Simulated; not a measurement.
## LiCl, pressure series

Start from LiCl in the rock salt structure (space group Fm-3m, No. 225).

```
CELL_PARAMETERS angstrom
      0.00000     2.53210     2.53210
      2.53210     0.00000     2.53210
      2.53210     2.53210     0.00000
ATOMIC_POSITIONS crystal
  Li 0.00000 0.00000 0.00000
  Cl 0.50000 0.50000 0.50000
```

Cell and atoms are relaxed at each pressure.

All numbers come from Kohn–Sham DFT with the PBEsol functional, run with PAW and 420 eV plane waves, no spin-orbit coupling.

```
variant           band gap  lattice parameter a                   gap character
----------------  --------  -------------------  ------------------------------
base               6.35 eV           9.570 bohr                     direct at Γ
pressure −2 GPa    5.97 eV           9.782 bohr                     direct at Γ
pressure −1 GPa    6.17 eV           9.666 bohr                     direct at Γ
pressure 0.3 GPa   6.40 eV           9.543 bohr                     direct at Γ
pressure 0.7 GPa   6.46 eV           9.509 bohr                     direct at Γ
pressure 1.5 GPa   6.59 eV           9.445 bohr                     direct at Γ
pressure 3 GPa     6.63 eV           9.340 bohr                 indirect, Γ → L
pressure 5 GPa     6.66 eV           9.220 bohr  indirect, K–Γ (78 % along) → L
pressure 7.5 GPa   6.69 eV           9.093 bohr  indirect, K–Γ (78 % along) → L
pressure 10 GPa          ?                    ?                               ?
```

Question: Some entries are withheld; estimate them.

Answer: 
- pressure 10 GPa, band gap: 6.71 eV
- pressure 10 GPa, lattice parameter a: 8.985 bohr
- pressure 10 GPa, gap character: indirect, K–Γ (79 % along) → L

Load acts through the strain it causes; cell and atoms are relaxed under it. Stability against distortions was not tested. Competing high-pressure phases were not computed.
